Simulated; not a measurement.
**Response to strain in Ge**

Take Ge in the diamond structure (space group Fd-3m, No. 227) as the base.

```
CELL_PARAMETERS angstrom
      0.00000     2.88084     2.88084
      2.88084     0.00000     2.88084
      2.88084     2.88084     0.00000
ATOMIC_POSITIONS crystal
  Ge 0.00000 0.00000 0.00000
  Ge 0.25000 0.25000 0.25000
```

Cartesian axes are those of the cell as printed.

Strains are applied to the cell and any free atomic positions relax; under biaxial strain the out-of-plane vector relaxes too.

All numbers come from PBE, spin-orbit coupling left out.

Candidates:
(a) biaxial strain −0.42 %, plane normal [111], relaxed out of plane
(b) biaxial strain −1.67 %, plane normal [111], relaxed out of plane
(c) biaxial strain +2.08 %, plane normal [111], relaxed out of plane

Notes on the quantities. energy relative to the base: free energy F.

Q: Order them by energy relative to the base, highest first.

A: (c) biaxial strain +2.08 %, plane normal [111], relaxed out of plane (+8.8 meV/atom), (b) biaxial strain −1.67 %, plane normal [111], relaxed out of plane (+6.3 meV/atom), (a) biaxial strain −0.42 %, plane normal [111], relaxed out of plane (+0.4 meV/atom)

Stability against distortions was not tested.
